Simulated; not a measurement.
Cell of Zr-slab on WSe2 (a run towards one local minimum of the spacing) (WSe2 trigonal-prismatic (1H); facing atoms over hollows or bridges; layers strained to one cell), atoms relaxed in a fixed cell:

```
CELL_PARAMETERS angstrom
      3.28548     0.00000     0.00000
     -1.64274     2.84531     0.00000
      0.00000     0.00000    31.94000
ATOMIC_POSITIONS crystal
  Se 0.66667 0.33333 0.28912
  W  0.33333 0.66667 0.34172
  Se 0.66667 0.33333 0.39854
  Zr 0.00000 0.00000 0.47361
  Zr 0.33333 0.66667 0.55064
  Zr 0.00000 0.00000 0.63331
  Zr 0.33333 0.66667 0.70818
```

These are PBE (plane waves to 420 eV, PAW) values and carry that method's errors. No spin–orbit coupling. Its k-point mesh 15×15×1, Fermi–Dirac width 0.05 eV. A dipole correction is on.

Problem. Give the plane-averaged electrostatic potential energy of an electron along the normal (the smooth PAW potential), about its mean over the cell, from 5 Å under the lowest atom to 5 Å over the highest.

Solution. 
```
z (Å) | V (eV)
    4.288 | ############################## 6.01
    4.436 | ############################## 6.01
    4.732 | ############################## 6.01
    4.880 | ############################## 6.01
    5.028 | ############################## 6.01
    5.323 | ############################## 6.01
    5.471 | ############################## 6.01
    5.619 | ############################## 6.01
    5.915 | ############################## 6.01
    6.063 | ############################## 6.01
    6.211 | ############################## 6.00
    6.506 | ############################## 5.99
    6.654 | ############################## 5.99
    6.802 | ############################## 5.97
    6.950 | ############################## 5.95
    7.246 | ############################## 5.86
    7.394 | ############################## 5.78
    7.541 | ############################## 5.66
    7.837 | ############################# 5.16
    7.985 | ############################ 4.69
    8.133 | ########################### 3.96
    8.429 | ####################### 0.78
    8.576 | #################### -1.14
    8.724 | ################## -2.44
    9.020 | ################# -3.62
    9.168 | ################ -3.87
    9.316 | ################ -4.05
    9.612 | ################ -4.39
    9.759 | ############### -4.59
    9.907 | ############### -4.73
   10.203 | ############# -6.41
   10.351 | ######### -8.74
   10.499 | ###### -11.35
   10.795 | # -14.89
   10.942 |  -15.24
   11.090 | # -14.51
   11.238 | #### -12.80
   11.534 | ########### -7.53
   11.682 | ############### -5.00
   11.830 | ################# -3.64
   12.125 | ################ -4.03
   12.273 | ################ -4.20
   12.421 | ################ -4.21
   12.717 | ################ -4.14
   12.865 | ################ -4.06
   13.013 | ################ -3.87
   13.308 | ################## -2.80
   13.456 | ################### -1.55
   13.604 | ###################### -0.03
   13.900 | ####################### 0.87
   14.048 | ###################### 0.14
   14.196 | #################### -1.27
   14.491 | ############# -6.44
   14.639 | ######## -9.69
   14.787 | #### -12.58
   15.083 |  -15.51
   15.231 | # -15.11
   15.379 | ### -13.49
   15.674 | ########### -7.59
   15.822 | ################ -4.29
   15.970 | ################### -1.62
   16.118 | ###################### 0.09
   16.414 | ####################### 1.03
   16.561 | ###################### 0.37
   16.709 | #################### -1.12
   17.005 | ############ -6.78
   17.153 | ######## -10.12
   17.301 | #### -12.95
   17.597 |  -15.43
   17.744 | # -14.70
   17.892 | #### -12.74
   18.188 | ############# -6.44
   18.336 | ################# -3.21
   18.484 | ##################### -0.74
   18.780 | ######################## 1.73
   18.927 | ######################## 1.96
   19.075 | ######################## 1.57
   19.371 | #################### -1.28
   19.519 | ################ -3.99
   19.667 | ########### -7.32
   19.962 | ### -13.31
   20.110 | # -14.95
   20.258 |  -15.31
   20.554 | ##### -12.17
   20.702 | ######### -9.16
   20.850 | ############## -5.81
   20.998 | ################## -2.80
   21.293 | ###################### 0.45
   21.441 | ####################### 0.74
   21.589 | ###################### 0.23
   21.885 | ################# -3.52
   22.033 | ############ -6.69
   22.181 | ######## -10.03
   22.476 | # -14.81
   22.624 |  -15.53
   22.772 | # -14.92
   23.068 | ####### -10.28
   23.216 | ############ -6.98
   23.364 | ################ -3.78
   23.659 | ###################### 0.62
   23.807 | ######################## 1.97
   23.955 | ########################## 2.98
   24.251 | ############################ 4.32
   24.399 | ############################ 4.76
   24.546 | ############################# 5.08
   24.842 | ############################# 5.50
   24.990 | ############################# 5.63
   25.138 | ############################## 5.73
   25.286 | ############################## 5.80
   25.582 | ############################## 5.89
   25.729 | ############################## 5.92
   25.877 | ############################## 5.94
   26.173 | ############################## 5.96
   26.321 | ############################## 5.97
   26.469 | ############################## 5.97
   26.765 | ############################## 5.98
   26.912 | ############################## 5.98
   27.060 | ############################## 5.98
   27.356 | ############################## 5.98
   27.504 | ############################## 5.98
```
